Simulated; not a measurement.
The reference is Nb in the bcc (W type) structure (space group Im-3m, No. 229; a = 3.2484 Å; relaxed with 0.1 eV smearing). Axes: x, y, z lie along the cube axes.

Computed with LDA, no spin-orbit coupling.

Base values:

```
Quantity                            Value
-----------------------------  ----------
Pressure                          0.0 GPa
Shortest interatomic distance  5.316 bohr
```

Perturbation: compressive biaxial strain of 1.25 % in the plane normal to [111], as in epitaxy on a mismatched substrate; the out-of-plane cell vector and the atoms relax.

Task: How does this affect the pressure?

Result: The pressure (mean of the normal stresses, compression positive) goes from zero to 0.6 GPa.

Task: What does the calculation give for the shortest interatomic distance after the change?

Result: The shortest interatomic distance falls by 0.045 bohr to 5.271 bohr.

Task: What happens to the energy relative to the base?

Result: The energy rises by 1.1 meV/atom.

No phonon test of stability was made. The final runs are not spin-polarised.
